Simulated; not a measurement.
**Al3Sc: strain along the normal**

Al3Sc (L1_2, Pm-3m, 17.314 Å³/atom at rest) under an equal strain ε in the (001) plane with the normal axis free, as in a coherent film. PBE in a plane-wave DFT program (PAW, default set), 420 eV, 14×14×14 Γ-centred mesh, Fermi-Dirac smearing 0.10 eV; ions are relaxed within the symmetry of each cell.

Here s stands for strain and y for normal strain.

```csv
strain (%),normal strain (%)
-1.20,0.53
-0.60,0.27
0.00,0.00
0.60,-0.27
1.20,-0.54
3.00,?
```

Fit y of the 5 rows that show it with a straight line. Means: s 0, y -0.002. About the means, the sum of products is -1.6080 and the sum of squares of s is 3.6000; the slope is their ratio. Least squares gives y = -0.002 - 0.4467·s. Residuals (row less fit): -0.004, 0.004, 0.002, 0.000, -0.002; standard error 0.004 (degrees of freedom: 3). The slope, -0.45 ± 0.00, is the elastic response of the normal axis, −2C12/C11 for this plane.

### Question
Estimate the missing y (s = 3.00); what did the run itself give?

### Answer
y = -0.002 - 0.4467 × 3.0 = -1.342%. The calculation gives -1.39%, 0.048% below the prediction (2.5 % of the range of y in the table). The row lies outside the fitted rows, so this is an extrapolation. The fitted rows scatter only by rounding.

One order more, fitted to all 11 runs of the series, follows each within 0.01, so the miss comes from the higher-order terms (quadratic and cubic) of a smooth law, not from scatter. In a metal these values are sensitive to mesh and smearing; energies are taken to zero smearing, stresses follow the free energy. Rows are the converged runs of the series near zero and its far end; series whose fitted rows scatter by over a few per cent of the range, as at a crossing or softening among them, aren't shown in this form. Most that stay on the fit to the last digits aren't either.
